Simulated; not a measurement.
A set of cells, compared by their work function (top / bottom face where they differ).

Cell A: a slab of Ti (hcp, P6₃/mmc) cut along (0001), 37 atoms, hexagonal cell of 8.82 Å (67.4 Å²), symmetry P3m1 within 0.02 Å, 7.9 Å thick under 16 Å of vacuum, in-plane vectors held at the crystal's; planes from bottom to top: Ti9 × 4 | O; added, foreign or displaced atoms, above the top plane: O bound to 3 Ti at 1.93 Å; spin state with PBE: run without spin, k-point mesh 5×5×1.
```yaml
crystal:
  lattice:
    - [8.81956, 0.00000, 0.00000]
    - [4.40978, 7.63796, 0.00000]
    - [0.00000, 0.00000, 24.20989]
  atoms:
    - { symbol: Ti, position: [0.88557, 0.22388, 0.33550] }
    - { symbol: Ti, position: [0.22388, 0.22388, 0.33550] }
    - { symbol: Ti, position: [0.55476, 0.22382, 0.33626] }
    - { symbol: Ti, position: [0.88830, 0.55674, 0.33458] }
    - { symbol: Ti, position: [0.22382, 0.55476, 0.33626] }
    - { symbol: Ti, position: [0.55476, 0.55476, 0.33626] }
    - { symbol: Ti, position: [0.88830, 0.88830, 0.33458] }
    - { symbol: Ti, position: [0.22388, 0.88557, 0.33550] }
    - { symbol: Ti, position: [0.55674, 0.88830, 0.33458] }
    - { symbol: Ti, position: [0.00009, 0.00009, 0.42362] }
    - { symbol: Ti, position: [0.33316, 0.00009, 0.42362] }
    - { symbol: Ti, position: [0.66641, 0.00051, 0.42431] }
    - { symbol: Ti, position: [0.00009, 0.33316, 0.42362] }
    - { symbol: Ti, position: [0.33342, 0.33342, 0.42682] }
    - { symbol: Ti, position: [0.66649, 0.33342, 0.42682] }
    - { symbol: Ti, position: [0.00051, 0.66641, 0.42431] }
    - { symbol: Ti, position: [0.33342, 0.66649, 0.42682] }
    - { symbol: Ti, position: [0.66641, 0.66641, 0.42431] }
    - { symbol: Ti, position: [0.88740, 0.22297, 0.52612] }
    - { symbol: Ti, position: [0.22297, 0.22297, 0.52612] }
    - { symbol: Ti, position: [0.55402, 0.22529, 0.52750] }
    - { symbol: Ti, position: [0.88930, 0.55473, 0.52313] }
    - { symbol: Ti, position: [0.22529, 0.55402, 0.52750] }
    - { symbol: Ti, position: [0.55402, 0.55402, 0.52750] }
    - { symbol: Ti, position: [0.88930, 0.88930, 0.52313] }
    - { symbol: Ti, position: [0.22297, 0.88740, 0.52612] }
    - { symbol: Ti, position: [0.55473, 0.88930, 0.52313] }
    - { symbol: Ti, position: [0.99720, 0.99720, 0.61393] }
    - { symbol: Ti, position: [0.33894, 0.99720, 0.61393] }
    - { symbol: Ti, position: [0.66947, 0.99439, 0.61303] }
    - { symbol: Ti, position: [0.99720, 0.33894, 0.61393] }
    - { symbol: Ti, position: [0.33458, 0.33458, 0.62126] }
    - { symbol: Ti, position: [0.66417, 0.33458, 0.62126] }
    - { symbol: Ti, position: [0.99439, 0.66947, 0.61303] }
    - { symbol: Ti, position: [0.33458, 0.66417, 0.62126] }
    - { symbol: Ti, position: [0.66947, 0.66947, 0.61303] }
    - { symbol: O, position: [0.44444, 0.44444, 0.66100] }
```

Cell B: a slab of Ti (hcp, P6₃/mmc) cut along (0001), 37 atoms, hexagonal cell of 8.82 Å (67.4 Å²), symmetry P3m1 within 0.02 Å, 6.9 Å thick under 16 Å of vacuum, in-plane vectors held at the crystal's; planes from bottom to top: Ti9 × 3 | O | Ti9; added, foreign or displaced atoms, within the planes: O bound to 6 Ti at 2.05 Å; spin state with PBE: run without spin, k-point mesh 5×5×1.
```
Ti36O
1.0
    8.81956     0.00000     0.00000
    4.40978     7.63796     0.00000
    0.00000     0.00000    23.01237
Ti O
36 1
Direct
  0.88831   0.22275   0.35279
  0.22274   0.22274   0.35279
  0.55467   0.22450   0.35277
  0.88958   0.55464   0.35215
  0.22450   0.55467   0.35277
  0.55464   0.55464   0.35276
  0.88956   0.88956   0.35214
  0.22275   0.88831   0.35279
  0.55464   0.88958   0.35215
  0.00030   0.00030   0.44675
  0.33317   0.00033   0.44676
  0.66703   0.99976   0.44590
  0.00033   0.33317   0.44676
  0.33280   0.33280   0.44776
  0.66822   0.33281   0.44777
  0.99976   0.66703   0.44590
  0.33281   0.66822   0.44777
  0.66701   0.66701   0.44589
  0.89003   0.22182   0.55302
  0.22193   0.22193   0.55303
  0.55578   0.22211   0.55143
  0.88929   0.55508   0.55204
  0.22211   0.55578   0.55143
  0.55583   0.55583   0.55143
  0.88939   0.88939   0.55204
  0.22182   0.89003   0.55302
  0.55508   0.88929   0.55204
  0.00084   0.00084   0.64798
  0.33209   0.00084   0.64793
  0.66773   0.99832   0.64662
  0.00084   0.33209   0.64793
  0.33235   0.33235   0.65080
  0.66912   0.33231   0.65077
  0.99832   0.66773   0.64662
  0.33231   0.66912   0.65077
  0.66774   0.66774   0.64666
  0.44460   0.44460   0.60163
```

All numbers come from an electronic-structure code, plane waves with PAW, the program's default PAW set, cutoff 420 eV, 500 eV for r2SCAN. The structures are at rest with PBE, within the held lattices; other levels are single points on them. Neutral cells; Fermi-Dirac smearing of at most 0.10 eV in the solids, energies taken to zero width. The lattices are those relaxed with PBE, so at other levels the solids can be strained, which adds to the spread. Larger cells are relaxed from a start prepared with the learned potential CHGNet, on a coarser mesh till forces fall under 0.03 eV/Å, which some starts already meet. No structure search was made; lower ones may exist. Values are for these cell sizes. A dispersion term ran beside these levels; it doesn't touch the electrons. Vacuum level less Fermi level; the slabs are metallic.

**Question.** What does PBE give for the work function (top / bottom face where they differ) of each cell (eV)?

**Answer.** 
```tsv
cell	PBE
A	4.28 / 4.38
B	4.44 / 4.39
```

With PBE the top face's value of B exceeds that of A by 0.16 eV.

**Question.** And at the other levels?

**Answer.** 
| cell | r2SCAN |
|---|---|
| A | 4.37 / 4.51 |
| B | 4.57 / 4.51 |

With r2SCAN the top face's value of B exceeds that of A by 0.2 eV.
